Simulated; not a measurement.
## Al2Au: response to strain

Take Al$_{2}$Au (space group Fm-3m, No. 225; a = 6.0611 Å; relaxed with 0.1 eV smearing) as the base. Axes: x, y, z lie along the cube axes.

Strains are applied to the cell and any free atomic positions relax.

Calculations: unnamed code, PBE, PAW, cutoff 420 eV, no spin-orbit coupling.

Notes on the quantities. energy relative to the base: free energy F.

```json
[
 {"uniaxial strain ε_zz (%)": "0", "energy relative to the base (meV/atom)": "0.0"},
 {"uniaxial strain ε_zz (%)": "0.5", "energy relative to the base (meV/atom)": "0.2"},
 {"uniaxial strain ε_zz (%)": "1", "energy relative to the base (meV/atom)": "?"},
 {"uniaxial strain ε_zz (%)": "1.5", "energy relative to the base (meV/atom)": "1.8"},
 {"uniaxial strain ε_zz (%)": "2", "energy relative to the base (meV/atom)": "3.1"},
 {"uniaxial strain ε_zz (%)": "2.5", "energy relative to the base (meV/atom)": "4.8"},
 {"uniaxial strain ε_zz (%)": "3", "energy relative to the base (meV/atom)": "6.8"}
]
```

**Question.** Fit ΔE = Aε² + Bε³ (ε in %) to the rows shown and predict the withheld row.

**Answer.** Least squares on the printed values gives A = 0.828 and B = -0.024 meV/atom (largest residual 0.0 meV/atom); this predicts 0.8 meV/atom, and the run gives 0.8 meV/atom, in agreement.

No phonon test of stability was made.
